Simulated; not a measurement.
A self-consistent single point of CsI (Pm-3m, 2 atoms in the cell) with the unnamed code.

Method: PBE0, PAW files made with PBE (plane waves; the unnamed code).

```xyz
2
Lattice="4.7748 0.0000 0.0000 0.0000 4.7748 0.0000 0.0000 0.0000 4.7748" Properties=species:S:1:pos:R:3 pbc="T T T"
Cs     0.0000     0.0000     0.0000
I      2.3874     2.3874     2.3874
```

Reference input (self-consistent single point, DFT, PBE0, plane waves, PAW files made with PBE): basis.ecutwfc = 420 eV; kpoints.mp_grid.grid = 4 4 4; hamiltonian.xc = pbe0; hamiltonian.pseudopotentials = {kind: paw} (the program's default PAW files); scf.occupations.method = fixed. This run's input differs from it in these lines:

Unnamed-code input:
```diff
@@ -12,3 +12,3 @@
   mp_grid:
-    grid: [4, 4, 4]
+    grid: [5, 5, 5]
 hamiltonian:
```

Output, abridged:

```
   [... inner SCF lines left out ...]
SCF 1 stopped early in 4 iterations: F = -13186.986977 eV  dr2 = 1.98e-4
Functional: x = 0.75 pbe(κ = 0.804, μ = 0.2195149727645171) + 0.25 exact, c = pbe(β = 0.06672455060314922)
Exchange kernel: α = 0.2500, full range, Wigner–Seitz truncation, v(0) = 19534.4367 eV·Å³, q-mesh 5×5×5, nearest image of the exchange supercell L = 23.87 Å, …
SCF 2 stopped early in 4 iterations: F = -13194.906146 eV  dr2 = 3.73e-6
hybrid outer 1: dexx = +4.230e-3 eV, tail = 1.34e-5 eV
Exchange kernel: α = 0.2500, full range, Wigner–Seitz truncation, v(0) = 19534.4367 eV·Å³, q-mesh 5×5×5, nearest image of the exchange supercell L = 23.87 Å, …
SCF 3 converged in 3 iterations: F = -13194.906213 eV  dr2 = 1.18e-8
hybrid outer 2: dexx = +1.309e-7 eV, tail = 2.77e-8 eV, Δε = 2.34e-3 eV (about 1.42e-4 eV left of the loop's levels)
the search or the solves at the SCF's close seem to have found levels that the self-consistency loop had missed (the run counts 1) …
hybrid SCF converged: 2 outer / 7 inner (+4 warm-up), last move |dexx| = 1.31e-7 eV, tail = 2.77e-8 eV
Stability not checked (fock_operator)
Free energy (F): -13194.906213 eV
Frozen-core exchange: fock
Internal energy: -13194.906213 eV  (E = F + TS)
E sigma→0 (E₀):  -13194.906213 eV
Fermi energy:    1.814659 eV
--- Forces (eV/Å), atoms counted from 1 ---
  atom   1  Cs    -0.00000000     0.00000000     0.00000000
  atom   2  I     -0.00000000     0.00000000    -0.00000000
--- Stress (GPa, compression-positive) ---
       -0.777495       0.000000       0.000000
        0.000000      -0.777495       0.000000
        0.000000       0.000000      -0.777495
  P = ⅓ Tr σ = -0.7775 GPa (-7.775 kbar)
  The stress holds the Pulay correction. Without it, at fixed plane waves, as pw.x and ABINIT print it: P = -0.7857 GPa
```

The run converged, with 11 iterations in all over 3 SCF loops. Against the reference run the free energy hardly moves (within 1 meV/atom), the pressure hardly changes (-0.77 to -0.78 GPa) and the gap on the mesh goes from 5.148 to 5.180 eV. That rise comes from which k-points are sampled: the conduction edge is at Γ on both meshes, but the valence top lies away from Γ, and the 5×5×5 points come less close to it than the 4×4×4 ones. The larger gap is thus not the better converged one.

The starting cell comes from a database of computed structures (which also holds hypothetical and non-ambient phases and stackings), without a prior relaxation at this level. Its lattice was rescaled by a random factor within 2.5 % of one. Spin-orbit coupling is off. The unnamed code's pressure includes its estimate of the finite-basis (Pulay) stress.

Cost on one core of a shared machine: roughly 2 min.
